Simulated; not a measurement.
## TiC, element substitutions

Consider TiC in the rock salt structure (space group Fm-3m, No. 225; a = 4.333 Å).

Each row replaces one element on all its sites; cell and atoms are relaxed.

Levels (PAW, earlier PAW set): PBE (420 eV, no SOC); PBEsol (420 eV, no spin-orbit coupling).

The base cell above is that of PBE; each level relaxes its own structures.

| case | volume per atom, PBE | volume per atom, PBEsol |
|---|---|---|
| Ti → Ca | 17.85 Å³ | … |
| Ti → Cd | 14.12 Å³ | … |
| Ti → Be | 7.22 Å³ | 7.08 Å³ |
| C → B | 11.63 Å³ | 11.31 Å³ |

Question: Complete the table.

Answer: 
- Ti → Ca, volume per atom, PBEsol: 17.10 Å³
- Ti → Cd, volume per atom, PBEsol: 13.41 Å³

PBE lies above PBEsol in every row, by 0.13 Å³ to 0.76 Å³. They put the cases in the same order.

Stability against distortions was not tested. As relaxed here, CaC, CdC, BeC and TiB are hypothetical phases, not in the database extracts checked. All final runs are without spin polarisation. An odd electron count without spin: TiB.
